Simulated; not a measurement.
Consider PbO$_{2}$ in the rutile structure (space group P4_2/mnm, No. 136).

```cif
data_O4Pb2
_chemical_formula_sum 'Pb2 O4'
_space_group_name_H-M_alt 'P42/mnm'
_space_group_IT_number 136
_space_group_name_Hall '-P 4n 2n'
_cell_length_a 4.99825
_cell_length_b 4.99825
_cell_length_c 3.41151
_cell_angle_alpha 90.000
_cell_angle_beta 90.000
_cell_angle_gamma 90.000
loop_
_atom_site_label
_atom_site_type_symbol
_atom_site_symmetry_multiplicity
_atom_site_Wyckoff_symbol
_atom_site_fract_x
_atom_site_fract_y
_atom_site_fract_z
_atom_site_occupancy
Pb1 Pb 2 a 0.00000 0.00000 0.00000 1
O1 O 4 f 0.30761 0.30761 0.00000 1
```

Levels (PAW): PBEsol (420 eV, no spin-orbit coupling); PBEsol+SOC (420 eV, with spin-orbit coupling).

The geometry is relaxed with PBEsol.

| Item | Value |
|---|---|
| PBEsol pressure | 0.0 GPa |

Q: How does going to PBEsol+SOC change the pressure?

A: The pressure goes from zero to -0.4 GPa.

Single points use the geometry relaxed with PBEsol. The spin-orbit shifts are approximate. Whether these cells are dynamically stable was not tested. The runs without spin-orbit coupling are not spin-polarised. Gaps under 0.05 eV, about the width of the smearing, are given as zero.
